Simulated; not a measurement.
For MoGe2 (I4/mmm, No. 139, 3 atoms in the cell; start mp-10201), PBE-D3(BJ) (PAW) gives:

```
Property                    Value
-------------------  ------------
lattice constant a        3.298 Å
lattice parameter c       8.192 Å
cohesive energy      5.26 eV/atom
```

Task: What does r²SCAN (plane waves, PAW) give for the same quantities?

Result: 
- lattice constant a: 3.319 Å (rises by 0.6 %)
- lattice parameter c: 8.192 Å (stays essentially unchanged)
- cohesive energy: 4.56 eV/atom (shrinks by 0.70 eV/atom)

Changes are worked out from the printed values.

Unless a cell is named, each level is at its own relaxed cell (PBE-D3(BJ) 14.85, r²SCAN 15.04 Å³/atom).

Caveats: the relaxation could not lower the start's symmetry, so the cell can be a saddle point above a distorted one (PBE-D3(BJ), r²SCAN). The program's density-functional and Hartree–Fock values are scalar-relativistic unless marked +SOC, with PAW data made under PBE.

A start named mp-… is a Materials Project structure, which need not be a measured phase.
